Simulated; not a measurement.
The starting structures come from a database of crystals and need not be the phases stable at ambient conditions.

```
FePd3
1.0
    3.86458     0.00000     0.00000
    0.00000     3.86458     0.00000
    0.00000     0.00000     3.86458
Fe Pd
1 3
Direct
  0.00000   0.00000   0.00000
  0.00000   0.50000   0.50000
  0.50000   0.00000   0.50000
  0.50000   0.50000   0.00000
```

The cell is taken as given; by PBE it stands under a pressure of 3.5 GPa.

Signs of the converged moments (0: under 0.4 μB), in the order of the atoms: + 0 0 0.

Imposed collinear ferromagnetic reference state. Couplings at constrained moments on a 10×10×10 mesh. Fermi-Dirac width 0.1 eV. Tables hold the largest couplings alone. The code flags the spin-wave stiffness as unsettled on this mesh, so distant couplings and the temperatures carry a mesh error.

The couplings belong to E = −Σ(i≠j) J_ij e_i·e_j (unit vectors, each pair twice).

Question: Estimate the site moments and the largest exchange couplings that PBE returns for this system.

Answer: Moments (μB, in spheres of 0.41 times each site's shortest bond): Fe1 3.31.

| site | partner | distance (Å) | neighbours | J (meV) |
|---|---|---|---|---|
| Fe1 | Fe1 | 3.86 | 6 | 7.74 |
| Fe1 | Fe1 | 5.47 | 12 | -1.43 |
| Fe1 | Fe1 | 6.69 | 8 | 1.25 |
| Fe1 | Fe1 | 7.73 | 6 | 0.59 |
| Fe1 | Fe1 | 8.64 | 24 | 0.19 |

Question: What do the couplings say of this order and of its ordering temperature?

Answer: The imposed order is stable against small rotations, though it was not shown to be the lowest; its couplings give 360 K (Tyablikov) and 450 K (mean field) for classical moments.
